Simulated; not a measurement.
# A self-consistent single point of ZrO2 (Pnma, 12 atoms in the cell) with the unnamed code

Method of the run: r2SCAN, default PAW files made with PBE (plane waves; the unnamed code).

The input file:

Unnamed-code input:
```yaml
# ZrO2
crystal:
  lattice:
    - [5.632740, 0.000000, 0.000000]
    - [0.000000, 3.387950, 0.000000]
    - [0.000000, 0.000000, 6.589220]
  atoms:
    - { symbol: Zr, position: [0.751540, 0.250000, 0.108420] }
    - { symbol: Zr, position: [0.248460, 0.750000, 0.891580] }
    - { symbol: Zr, position: [0.748460, 0.750000, 0.608420] }
    - { symbol: Zr, position: [0.251540, 0.250000, 0.391580] }
    - { symbol: O, position: [0.978020, 0.750000, 0.340760] }
    - { symbol: O, position: [0.021980, 0.250000, 0.659240] }
    - { symbol: O, position: [0.521980, 0.250000, 0.840760] }
    - { symbol: O, position: [0.478020, 0.750000, 0.159240] }
    - { symbol: O, position: [0.860740, 0.750000, 0.923500] }
    - { symbol: O, position: [0.139260, 0.250000, 0.076500] }
    - { symbol: O, position: [0.639260, 0.250000, 0.423500] }
    - { symbol: O, position: [0.360740, 0.750000, 0.576500] }
kpoints:
  mp_grid:
    grid: [3, 5, 3]
    shift: [0.5, 0.5, 0.5]
hamiltonian:
  xc: r2scan
  pseudopotentials:
    kind: paw
scf:
  occupations:
    method: gaussian
    width: 0.02
output:
  forces: true
  eigenvalues: true
  stress: true
```

Output, abridged:

```
WARN basis.ecutwfc = 500 eV, the default
WARN dft: RAYON_NUM_THREADS=1 ignored (pool sized by the plan → 1); use --threads N
Pseudopotentials: kind: paw
Pseudopotential: Zr, paw, valence charge 12
Pseudopotential: O, paw, valence charge 6
Crystal: 12 atoms, lattice volume = 125.745 Å³
Basis set: ecut = 500 eV, 3157 PW (Γ), exchange–correlation on 180×100×200 points (64 copies of the dense FFT grid, shifted against one another)
Bands: 60, of which v1, the nominal top of the filled ones, is band 48 counted from 1 (47 counted from 0)
Symmetry: 8 space group operations
Space group: Pnma (ITA 62), of the structure as read, at distance tolerance 5.0e-5 Å
k-points: 12 of 45
PAW frozen core: Zr, regenerated for the run's functional
PAW frozen core: O, regenerated for the run's functional
Initial density: superposition of atomic densities (neutral atoms: chi_scale 0, normalization atom), corrected by the library's trained network
Initial wavefunctions: pseudopotential atomic-orbital guess
Eigensolver: davidson
Functional: x = r2scan, c = r2scan; τ floored in thin density (d = 2e-4 eV/Å³)
SCF iter   1: F=—  HF=-21351.459533 eV  |F-HF|=—  |Δ(HF+E_count)|=         —  Δρ=1.74e-2  dr2=4.71e-1  dr2_τ=7.14e-1  ethr=1.77e-3  ⟨swp⟩=5.4  Hψ=2673  notcnv=0  defer=1
all-band conjugate gradients solve this SCF's bands
preconditioner: auto → Resta (q_TF=auto, 2.608 Å⁻¹)
SCF iter   2: F=—  HF=-21351.717176 eV  |F-HF|=—  |Δ(HF+E_count)|=   2.58e-1  Δρ=7.53e-3  dr2=2.93e-2  dr2_τ=1.79e-2  ethr=4.90e-4  ⟨swp⟩=2.0  Hψ=1286  notcnv=0  defer=65
SCF iter   3: F=—  HF=-21351.719194 eV  |F-HF|=—  |Δ(HF+E_count)|=   2.02e-3  Δρ=3.38e-3  dr2=7.05e-3  dr2_τ=8.83e-4  ethr=3.05e-5  ⟨swp⟩=3.0  Hψ=1306  notcnv=0  defer=65
SCF iter   4: F=—  HF=-21351.719748 eV  |F-HF|=—  |Δ(HF+E_count)|=   5.54e-4  Δρ=6.26e-4  dr2=3.24e-4  dr2_τ=7.49e-5  ethr=7.35e-6  ⟨swp⟩=2.0  Hψ=1022  notcnv=0  defer=65
SCF iter   5: F=—  HF=-21351.719779 eV  |F-HF|=—  |Δ(HF+E_count)|=   3.05e-5  Δρ=2.51e-4  dr2=5.44e-5  dr2_τ=1.13e-5  ethr=3.37e-7  ⟨swp⟩=2.1  Hψ=1021  notcnv=0  defer=65
SCF iter   6: F=—  HF=-21351.719781 eV  |F-HF|=—  |Δ(HF+E_count)|=   2.92e-6  Δρ=6.86e-5  dr2=4.13e-6  dr2_τ=4.09e-7  ethr=5.67e-8  ⟨swp⟩=2.1  Hψ=981  notcnv=0  defer=65
SCF iter   7: F=-21351.719783 eV  HF=-21351.719783 eV  |F-HF|=2.95e-8  |Δ(HF+E_count)|=   1.49e-6  Δρ=9.83e-6  dr2=9.81e-8  dr2_τ=1.42e-8  ethr=1.04e-10  ⟨swp⟩=9.2  Hψ=3653  notcnv=0
SCF 1 converged in 7 iterations: F = -21351.719783 eV  dr2 = 9.81e-8
SCF converged after 7 iterations
Free energy (F): -21351.719783 eV
Harris-Foulkes:  -21351.719783 eV  (|F-HF|=2.95e-8)
Internal energy: -21351.719783 eV  (E = F + TS)
E sigma→0 (E₀):  -21351.719783 eV
Fermi energy:    14.336327 eV
--- Per-component energies (eV) ---
  E_band       = -243.968679
  E_kinetic    = 2745.786228
  E_local      = -4041.041613  (includes V_loc(G=0)·N_el)
  E_nonlocal   = 678.512000
  E_hartree    = 1290.609430
  E_xc         = -1220.254637
  E_vxc        = -1701.524828  (∫ρ·V_xc dr)
  E_paw        = -13156.973619  (= ΣΔE_a)
  E_vpaw       = -609.794025  (= ΣTr[D̂ρ^β])
  E_aug_tail   = 0.008244  (compensation charges beyond the density's cutoff)
  E_vtau       = 102.855246  (kinetic-family band-sum trace: ∫τ·v_τ [+ j·A + Jᵃ·Aᵃ] dr)
  E_ewald      = -7647.451322
  E_core_change = -0.914494  (= ΣΔE_core)
  E_smearing   = -0.000000  (= −TS)
  E_closure    = -0.000000  (closes the sum)
  Σ components = -21351.719783   (vs F -21351.719783, Δ=0.00e0)
--- Forces (eV/Å), atoms counted from 1 ---
  atom   1  Zr    -0.02441197     0.00000000    -0.20440355
  atom   2  Zr     0.02441197    -0.00000000     0.20440355
  atom   3  Zr     0.02441197    -0.00000000    -0.20440355
  atom   4  Zr    -0.02441197     0.00000000     0.20440355
  atom   5  O      0.01004036     0.00000000     0.15614147
  atom   6  O     -0.01004036     0.00000000    -0.15614147
  atom   7  O     -0.01004036     0.00000000     0.15614147
  atom   8  O      0.01004036     0.00000000    -0.15614147
  atom   9  O      0.02814021     0.00000000     0.03427549
  atom  10  O     -0.02814021     0.00000000    -0.03427549
  atom  11  O     -0.02814021     0.00000000     0.03427549
  atom  12  O      0.02814021     0.00000000    -0.03427549
  max |Σ_I F_I| component: 2.08e-17 eV/Å
--- Stress (GPa, compression-positive) ---
       -8.819977      -0.000000      -0.000000
       -0.000000      -8.685424       0.000000
       -0.000000       0.000000      -9.529084
  P = ⅓ Tr σ = -9.0115 GPa (-90.115 kbar)
  The stress holds the Pulay correction. Without it, at fixed plane waves, as pw.x and ABINIT print it: P = -9.1439 GPa
--- Band table (eV; the first three rows and the last of 12) ---
  k-point 0: bands = ["-37.0290", "-36.9925", "-36.9789", "-36.9780", "-14.8444", "-14.7261", "-14.6199", "-14.4085", "-14.2883", "-14.2583", "-14.2328", "-14.2308", "-14.1733", "-14.1498", "-14.1312", "-14.1078", "-6.3597", "-5.3573", "-5.1490", [...]
  k-point 1: bands = ["-37.0132", "-37.0132", "-36.9760", "-36.9760", "-14.7247", "-14.7247", "-14.4743", "-14.4743", "-14.4082", "-14.4082", "-14.2156", "-14.2156", "-14.1425", "-14.1425", "-14.1336", "-14.1336", "-5.8256", "-5.8256", "-5.0414", [...]
  k-point 2: bands = ["-37.0044", "-36.9796", "-36.9666", "-36.9641", "-14.7610", "-14.6424", "-14.6090", "-14.5289", "-14.5024", "-14.4187", "-14.3476", "-14.2966", "-14.2802", "-14.2172", "-14.1735", "-14.1235", "-5.7802", "-5.2085", "-5.0536", [...]
  k-point 11: bands = ["-36.9688", "-36.9688", "-36.9688", "-36.9688", "-14.8082", "-14.8082", "-14.8082", "-14.8082", "-14.3079", "-14.3079", "-14.3079", "-14.3079", "-14.2044", "-14.2044", "-14.2044", "-14.2044", "-5.2117", "-5.2117", "-5.2117", [...]
```

The run converged in 7 iterations.

The starting cell comes from a database of computed structures (which also holds hypothetical and non-ambient phases and stackings), without a prior relaxation at this level. With a pressure of about -9 GPa the cell is away from its equilibrium volume at this level. The unnamed code's pressure includes its estimate of the finite-basis (Pulay) stress. The shifted mesh does not hold Γ, so a gap read on it misses any band edge there.
